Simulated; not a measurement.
For RhTe2 (P-3m1, No. 164, 3 atoms in the cell; start mp-228), LDA (plane waves, PAW) gives:

```
Quantity                    Value
-------------------  ------------
lattice parameter a       3.886 Å
c axis length             5.249 Å
cohesive energy      5.13 eV/atom
```

Problem. What does PBE-D3(BJ) (PAW) give for the same quantities?

Solution. 
- lattice constant a: 3.916 Å (grows by 0.8 %)
- lattice parameter c: 5.269 Å (grows by 0.4 %)
- cohesive energy: 4.42 eV/atom (shrinks by 0.71 eV/atom)

Changes are worked out from the printed values.

Unless a cell is named, each level is at its own relaxed cell (LDA 22.88, PBE-D3(BJ) 23.32 Å³/atom).

Levels without +SOC leave out spin–orbit coupling, which shifts energies and cells of such heavy elements.

Caveats: the relaxation could not lower the start's symmetry, so the cell can be a saddle point above a distorted one (LDA, PBE-D3(BJ)). The program's density-functional and Hartree–Fock values are scalar-relativistic unless marked +SOC, with PAW data made under PBE.

A start named mp-… is a Materials Project structure, which need not be a measured phase.

The program is an electronic-structure code.
